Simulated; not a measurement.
## A self-consistent single point of the (001) slab of Ba2HfS4 (cut from a parent of space group no. 139; 14 atoms in the cell) with the unnamed code

Method: PBEsol, default PAW files made with PBE (plane waves; the unnamed code).

This input was run:

Unnamed-code input:
```yaml
# Ba2HfS4
crystal:
  lattice:
    - [4.962022, 0.000000, 0.000000]
    - [0.000000, 4.962022, 0.000000]
    - [0.000000, 0.000000, 27.081692]
  atoms:
    - { symbol: Ba, position_ang: [0.000000, 0.000000, 7.304691] }
    - { symbol: Ba, position_ang: [2.481011, 2.481011, 19.777110] }
    - { symbol: Hf, position_ang: [0.000000, 0.000000, 17.516005] }
    - { symbol: S, position_ang: [0.000000, 2.481011, 17.516005] }
    - { symbol: S, position_ang: [2.481011, 0.000000, 17.516005] }
    - { symbol: S, position_ang: [2.481011, 2.481011, 6.999995] }
    - { symbol: S, position_ang: [0.000000, 0.000000, 20.081697] }
    - { symbol: Ba, position_ang: [2.481011, 2.481011, 15.254982] }
    - { symbol: Ba, position_ang: [0.000000, 0.000000, 11.826792] }
    - { symbol: Hf, position_ang: [2.481011, 2.481011, 9.565687] }
    - { symbol: S, position_ang: [2.481011, 0.000000, 9.565687] }
    - { symbol: S, position_ang: [0.000000, 2.481011, 9.565687] }
    - { symbol: S, position_ang: [0.000000, 0.000000, 14.950313] }
    - { symbol: S, position_ang: [2.481011, 2.481011, 12.131379] }
basis:
  ecutwfc: 420.0 eV
kpoints:
  mp_grid: { grid: [3, 3, 1] }
hamiltonian:
  xc: pbesol
  pseudopotentials: { kind: paw }
scf:
  occupations: { method: fermi_dirac, width: 0.05 eV }
output:
  forces: true
  eigenvalues: true
  stress: true
```

Output (repeated stretches shortened):

```
WARN the atoms were moved onto the symmetric positions of the space group found under crystal.symmetry.tolerance 1.0e-5 (fractional …
WARN dft: RAYON_NUM_THREADS=1 ignored (pool sized by the plan → 1); use --threads N
Pseudopotentials: kind: paw
Pseudopotential: Ba, paw, valence charge 10
Pseudopotential: Hf, paw, valence charge 26
Pseudopotential: S, paw, valence charge 6
Crystal: 14 atoms, lattice volume = 666.796 Å³
Basis set: ecut = 420 eV, 13079 PW (Γ), exchange–correlation on 72×72×384 points (8 copies of the dense FFT grid, shifted against one another)
Bands: 84, of which v1, the nominal top of the filled ones, is band 70 counted from 1 (69 counted from 0)
Symmetry: 16 space group operations
Space group: P4/nmm (ITA 129), of the structure as read, at distance tolerance 8.7e-5 Å
k-points: 3 of 9
PAW frozen core: Ba, regenerated for the run's functional, and the local potential with it
PAW frozen core: Hf, regenerated for the run's functional, and the local potential with it
PAW frozen core: S, regenerated for the run's functional, and the local potential with it
Initial density: superposition of atomic densities (neutral atoms: chi_scale 0, normalization atom), corrected by the library's trained network
Initial wavefunctions: pseudopotential atomic-orbital guess
Eigensolver: davidson
Functional: x = pbesol(κ = 0.804, μ = 0.12345679012345678), c = pbesol(β = 0.046)
SCF iter   1: F=—  HF=-61751.856881 eV  |F-HF|=—  |Δ(HF+E_count)|=         —  Δρ=3.35e-3  dr2=1.77e-1  ethr=1.77e-3  ⟨swp⟩=10.0  Hψ=1192  notcnv=0  defer=1
all-band conjugate gradients solve this SCF's bands
preconditioner: auto → Resta (q_TF=auto, 2.103 Å⁻¹)
SCF iter   2: F=—  HF=-61751.826789 eV  |F-HF|=—  |Δ(HF+E_count)|=   3.01e-2  Δρ=1.08e-3  dr2=1.43e-2  ethr=1.27e-4  ⟨swp⟩=3.0  Hψ=400  notcnv=0  defer=24
SCF iter   3: F=—  HF=-61751.827149 eV  |F-HF|=—  |Δ(HF+E_count)|=   3.60e-4  Δρ=5.65e-4  dr2=2.64e-3  ethr=1.02e-5  ⟨swp⟩=2.0  Hψ=448  notcnv=0  defer=24
SCF iter   4: F=—  HF=-61751.828212 eV  |F-HF|=—  |Δ(HF+E_count)|=   1.06e-3  Δρ=3.02e-4  dr2=9.60e-4  ethr=1.89e-6  ⟨swp⟩=2.0  Hψ=390  notcnv=0  defer=24
SCF iter   5: F=—  HF=-61751.828432 eV  |F-HF|=—  |Δ(HF+E_count)|=   2.20e-4  Δρ=9.55e-5  dr2=7.35e-5  ethr=6.85e-7  ⟨swp⟩=2.0  Hψ=292  notcnv=0  defer=24
SCF iter   6: F=—  HF=-61751.828981 eV  |F-HF|=—  |Δ(HF+E_count)|=   5.49e-4  Δρ=2.96e-5  dr2=8.03e-6  ethr=5.25e-8  ⟨swp⟩=2.0  Hψ=464  notcnv=0  defer=24
SCF iter   7: F=—  HF=-61751.828984 eV  |F-HF|=—  |Δ(HF+E_count)|=   2.96e-6  Δρ=1.02e-5  dr2=9.02e-7  ethr=5.74e-9  ⟨swp⟩=2.0  Hψ=438  notcnv=0  defer=24
SCF iter   8: F=—  HF=-61751.828986 eV  |F-HF|=—  |Δ(HF+E_count)|=   1.69e-6  Δρ=3.20e-6  dr2=1.15e-7  ethr=6.44e-10  ⟨swp⟩=2.0  Hψ=438  notcnv=0  defer=24
SCF iter   9: F=-61751.828986 eV  HF=-61751.828986 eV  |F-HF|=5.98e-9  |Δ(HF+E_count)|=   1.54e-7  Δρ=9.11e-7  dr2=9.63e-9  ethr=7.14e-11  ⟨swp⟩=16.3  Hψ=1378  notcnv=0
SCF 1 converged in 9 iterations: F = -61751.828986 eV  dr2 = 9.63e-9
SCF converged after 9 iterations
Free energy (F): -61751.828986 eV
Harris-Foulkes:  -61751.828986 eV  (|F-HF|=5.98e-9)
Internal energy: -61751.828794 eV  (E = F + TS)
E sigma→0 (E₀):  -61751.828890 eV
Entropy (-TS):   -0.000192 eV (-0.014 meV/atom)
Fermi energy:    2.931247 eV
--- Per-component energies (eV) ---
  E_band       = -1357.565277
  E_kinetic    = 2365.303794
  E_local      = -85409.423894  (includes V_loc(G=0)·N_el)
  E_nonlocal   = -2017.328446
  E_hartree    = 41410.336404
  E_xc         = -2032.134318
  E_vxc        = -1773.507914  (∫ρ·V_xc dr)
  E_paw        = -38847.294961  (= ΣΔE_a)
  E_vpaw       = 2656.717611  (= ΣTr[D̂ρ^β])
  E_aug_tail   = 0.000002  (compensation charges beyond the density's cutoff)
  E_ewald      = 22775.109115
  E_core_change = 3.603510  (= ΣΔE_core)
  E_smearing   = -0.000192  (= −TS)
  E_closure    = -0.000000  (closes the sum)
  Σ components = -61751.828986   (vs F -61751.828986, Δ=0.00e0)
--- Forces (eV/Å), atoms counted from 1 ---
  atom   1  Ba     0.00000000     0.00000000     0.57580998
  atom   2  Ba     0.00000000     0.00000000    -0.57580998
  atom   3  Hf     0.00000000     0.00000000     0.28595751
  atom   4  S      0.00000000     0.00000000     0.03712456
  atom   5  S      0.00000000     0.00000000     0.03712456
  atom   6  S      0.00000000     0.00000000     0.15158126
  atom   7  S      0.00000000     0.00000000    -0.15158126
  atom   8  Ba     0.00000000     0.00000000     0.01326826
  atom   9  Ba     0.00000000     0.00000000    -0.01326826
  atom  10  Hf     0.00000000     0.00000000    -0.28595751
  atom  11  S      0.00000000     0.00000000    -0.03712456
  atom  12  S      0.00000000     0.00000000    -0.03712456
  atom  13  S      0.00000000     0.00000000    -0.08523305
  atom  14  S      0.00000000     0.00000000     0.08523305
  max |Σ_I F_I| component: 5.55e-17 eV/Å
--- Stress (GPa, compression-positive) ---
       -2.032384       0.000000       0.000000
        0.000000      -2.032384       0.000000
        0.000000       0.000000      -1.560718
  P = ⅓ Tr σ = -1.8752 GPa (-18.752 kbar)
  The stress holds the Pulay correction. Without it, at fixed plane waves, as pw.x and ABINIT print it: P = -1.8810 GPa
--- Band table (eV) ---
  k-point 0: bands = ["-59.2218", "-59.2218", "-27.9749", "-27.9749", "-27.9749", "-27.9749", "-27.7640", "-27.7640", "-24.7342", "-24.7342", "-24.1134", "-24.1039", "-10.6000", "-10.5840", "-9.7998", "-9.7998", "-9.7998", "-9.7998", "-9.7179", [...]
  k-point 1: bands = ["-59.2218", "-59.2218", "-27.9841", "-27.9841", "-27.9746", "-27.9746", "-27.7636", "-27.7636", "-24.7312", "-24.7312", "-24.1077", "-24.1030", "-10.4205", "-10.3881", "-10.0909", "-10.0788", "-9.7876", "-9.7876", "-9.7632", [...]
  k-point 2: bands = ["-59.2217", "-59.2217", "-27.9838", "-27.9838", "-27.9838", "-27.9838", "-27.7634", "-27.7634", "-24.7284", "-24.7284", "-24.1035", "-24.1012", "-10.2416", "-10.2233", "-10.0118", "-10.0097", "-9.9746", "-9.9713", "-9.6804", [...]
```

The run converged in 9 iterations.

The starting cell comes from a database of computed structures (which also holds hypothetical and non-ambient phases and stackings), without a prior relaxation at this level. The slab is cut from that crystal, and its faces are unrelaxed. Its lattice was rescaled by up to half a per cent. Spin-orbit coupling is off. Spin polarisation is off, though cut faces can carry moments; a gap of a slab can lie between surface states.
